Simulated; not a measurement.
```yaml
crystal:
  lattice:
    - [3.59134, 0.00000, 0.00000]
    - [-1.79567, 3.11019, 0.00000]
    - [0.00000, 0.00000, 28.20000]
  atoms:
    - { symbol: S, position: [0.66667, 0.33333, 0.32354] }
    - { symbol: Ga, position: [0.33333, 0.66667, 0.36227] }
    - { symbol: Ga, position: [0.33333, 0.66667, 0.44912] }
    - { symbol: S, position: [0.66667, 0.33333, 0.48766] }
    - { symbol: S, position: [0.33333, 0.66667, 0.58879] }
    - { symbol: Pt, position: [0.00000, 0.00000, 0.63142] }
    - { symbol: S, position: [0.66667, 0.33333, 0.67458] }
```

Values marked by level come from PBE+D3(BJ) (plane waves to 420 eV, PAW); PBE+D3(BJ) with spin-orbit coupling (plane waves to 420 eV, PAW); HSE06 (plane waves to 420 eV, PAW). Geometries and values that name no level are of the first. Values not marked SOC have no spin–orbit coupling; PBE gaps are too small against experiment. Its k-point mesh 9×9×1, Fermi–Dirac width 0.01 eV. HSE06 ran on meshes of its own (9×9×1); its edges and gaps are taken over the mesh and over extra points off it, mostly where PBE has its edges. A dipole correction is on.

**Question.** Name the layers and their stacking, and give its binding, gap and band alignment.

**Answer.** PtS2 (1×1) on GaS (1×1), started at antiparallel, no shift (PtS2 octahedral (1T); facing atoms over hollows or bridges; layers strained to one cell).
```
Quantity                                                                                                                                    Result
---------------------------------------------------------------------------------------------------  ---------------------------------------------
step of the vacuum level across the stack (top less bottom)                                                                               +0.22 eV
in-plane strain of PtS2 against the same sheet relaxed alone                                                                                +1.4 %
interaction energy of the frozen layers                                                                                               -22.8 meV/Å²
interaction energy without the D3 term at this geometry                                                                                +5.7 meV/Å²
PBE gap over the mesh and listed points off it                                                       1.43 eV, indirect (lowest direct gap 1.64 eV)
valence and conduction edges under the vacuum level of the lower face                                                             5.77 and 4.33 eV
HSE06 gap at the same geometry                                                                                                             2.14 eV
PBE+SOC gap at the same geometry                                                                                                           1.42 eV
valence and conduction offsets, upper less lower, from the shift of the potential inside the sheets                             +0.13 and -0.66 eV
pair of offsets from the separate layers' vacuum levels                                                                         -0.09 and -0.88 eV
alignment                                                                                                                      type I (straddling) by the first pair of offsets; type II (staggered) by the separate layers' pair, which leaves out the interface dipole
```
